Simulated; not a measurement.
The reference is SrZrO₃ (space group P4mm, No. 99; a = 4.1112 Å, c = 4.1920 Å; a cell from a computed database, its experimental status unchecked). Axes: x, y, z lie along a, b, c of the conventional cell.

One thing is altered: uniaxial stress, 1 GPa compression along z; all other stress components relax to zero.

Levels (PAW): PBEsol (420 eV, no SOC); PBEsol+SOC (420 eV, noncollinear with spin-orbit coupling).

The geometry is relaxed with PBEsol.

| Quantity | Result |
|---|---|
| PBEsol smallest direct gap | 3.60 eV |
| PBEsol band gap | 3.33 eV |

With PBEsol+SOC at the same geometry, the smallest direct gap falls by 0.01 eV to 3.59 eV; the hole mass comes out as 0.93 mₑ along z, 2.0 mₑ across (at A); the band gap is nearly the same (3.33 eV against 3.32 eV).

Single points use the geometry relaxed with PBEsol. The spin-orbit shifts are approximate. Load acts through the strain it causes; cell and atoms are relaxed under it. Masses are band curvatures over ±0.01 Å⁻¹ around the edge. Stability under load was not tested beyond the relaxation.
